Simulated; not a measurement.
Results of PBE-D4 (PAW) for cubic perovskite CsCdF3.

Run with plane-wave cutoff 500 eV, scalar-relativistic PAW data made under PBE.

Computed at the level's own relaxed cell.

Q: Estimate the volume per atom and equilibrium lattice constant a that the calculation returns.

A: 
volume per atom: 18.54 Å³/atom
equilibrium lattice constant a: 4.526 Å

Note: the relaxation could not lower the start's symmetry, so the cell can be a saddle point above a distorted one.

Spin–orbit coupling is not included.

Static lattice: no zero-point or thermal effects.

The program is an electronic-structure code.
